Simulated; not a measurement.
Input and output of a zone-centre phonon calculation for BaZrO3 (Pm-3m, 5 atoms in the cell).

Computed with PBE (plane waves, PAW).

```
CELL_PARAMETERS angstrom
      4.21095     0.00000     0.00000
      0.00000     4.21095     0.00000
      0.00000     0.00000     4.21095
ATOMIC_POSITIONS crystal
  Ba 0.00000 0.00000 0.00000
  Zr 0.50000 0.50000 0.50000
  O  0.50000 0.00000 0.50000
  O  0.00000 0.50000 0.50000
  O  0.50000 0.50000 0.00000
```

Reference input (self-consistent single point, DFT, PBE, plane waves, default PAW files): basis.ecutwfc = 420 eV; kpoints.mp_grid.grid = 6 6 6; hamiltonian.xc = pbe; hamiltonian.pseudopotentials = {kind: paw} (the program's default PAW files); scf.occupations.method = fermi_dirac; scf.occupations.width = 0.05 eV. This run's input differs from it in these lines:

Input:
```diff
@@ -20,7 +20,8 @@
 scf:
-  occupations: { method: fermi_dirac, width: 0.05 }
-output:
-  forces: true
-  eigenvalues: true
-  stress: true
+  occupations: { method: fixed }
+  convergence: { dr2_threshold: 1.0e-03 eV }
+phonons:
+  method: dfpt
+  dielectric: true
+  rigid_motions: translations
```

Output (repeated stretches shortened):

```
SCF iter   1: F=—  HF=-11844.689917 eV  |F-HF|=—  |Δ(HF+E_count)|=         —  Δρ=7.94e-4  dr2=1.99e-4  ethr=1.77e-3  ⟨swp⟩=4.4  Hψ=8643  notcnv=0  defer=168
all-band conjugate gradients solve this SCF's bands
preconditioner: auto → Resta (q_TF=auto, 2.459 Å⁻¹)
SCF iter   2: F=—  HF=-11844.689917 eV  |F-HF|=—  |Δ(HF+E_count)|=   4.17e-8  Δρ=3.92e-4  dr2=4.14e-5  ethr=4.98e-7  ⟨swp⟩=2.6  Hψ=4521  notcnv=0  defer=237
   [... lines left out ...]
SCF iter   4: F=-11844.690037 eV  HF=-11844.690034 eV  |F-HF|=3.19e-6  |Δ(HF+E_count)|=   4.48e-6  Δρ=6.73e-5  dr2=1.04e-6  ethr=6.85e-8  ⟨swp⟩=2.0  Hψ=2991  notcnv=0
iter 5 did not close the SCF: its close was put off for the readings that it lacked (scf_convergence_deferred on its scf_iter line)
SCF iter   5: F=-11844.690037 eV  HF=-11844.690037 eV  |F-HF|=7.40e-9  |Δ(HF+E_count)|=   3.36e-6  Δρ=1.53e-5  dr2=1.24e-7  ethr=2.61e-9  ⟨swp⟩=2.3  Hψ=3300  notcnv=0
SCF iter   6: F=-11844.690037 eV  HF=-11844.690037 eV  |F-HF|=7.07e-9  |Δ(HF+E_count)|=   4.94e-8  Δρ=3.53e-6  dr2=1.07e-8  ethr=3.09e-10  ⟨swp⟩=9.4  Hψ=14528  notcnv=0
SCF 1 converged in 6 iterations: F = -11844.690037 eV  dr2 = 1.07e-8
DFPT response loops at Γ: preconditioner auto → none (the input reference at scf.mixing.eps_inf says where Resta's filter doesn't serve); β = 0.50 …
── the response to a field inside a basis, on 6×6×6 k-points: an SCF that follows is theirs, and a resumed run solves both again ──
Crystal: 5 atoms, lattice volume = 74.669 Å³
Bands: 21, of which v1, the nominal top of the filled ones, is band 20 counted from 1 (19 counted from 0)
k-points: 10 of 216
Initial density: handed on by an earlier stage of this run
Initial wavefunctions: pseudopotential atomic-orbital guess (no wavefunctions were taken with the density)
Eigensolver: Dense (10 Hₖ)
   [... lines left out ...]
Free energy (F): -11844.690037 eV
Fermi energy:    9.647699 eV
   [... lines left out ...]
        675.44      1            50.1615
  optical modes at Γ + LO–TO along q̂ = [0.0000, 0.0000, 1.0000]:
      ω (cm⁻¹)  modes    IR ((D/Å)²/amu)
         91.63      2            26.0201
        127.89      1             0.1027
        183.99      3             0.0000
        185.37      2            49.7498
        367.44      1             5.7459
        485.72      2            36.2504
        675.44      1            50.1615
```

The run solved two SCFs, which took 10 iterations in all, 6 of them in the first. The threshold in force was 1e-7 eV, not the looser 1e-3 eV set in the input, so the frequencies don't show the effect of a loose threshold.  The full log also holds: “iter 4 did not close the SCF: its close was put off for the readings that it lacked (scf_convergence_deferred on its scf_iter line)”.

Summary of the result:
```
Property                                                                                                                                            Result
----------------------------------------------------------------------------------------  ----------------------------------------------------------------
Free energy E − TS (on the zero of these files)                                                                                             -11844.6900 eV
Top of the valence band (on the code's own zero)                                                                                                   9.65 eV
Gap on the k-point mesh                                                                                                                            3.21 eV
Zone-centre frequencies (cm⁻¹; negative means imaginary)                                  0, 0, 0, 92, 92, 92, 184, 184, 184, 185, 185, 185, 486, 486, 486
ε∞ at this k-point mesh, which may be far from converged in small-gap cells (xx, yy, zz)                                                  4.86, 4.86, 4.86
Born charges at this mesh (mean of the diagonal, e)                                                            Ba 2.75, Zr 6.10, O -2.95, O -2.95, O -2.95
```

The starting cell has typed, rounded lattice constants, without a prior relaxation at this level. Its lattice was rescaled by up to half a per cent. The frequencies listed for the zone centre hold no LO-TO term.

Cost on one core of a shared machine: roughly 2 min.
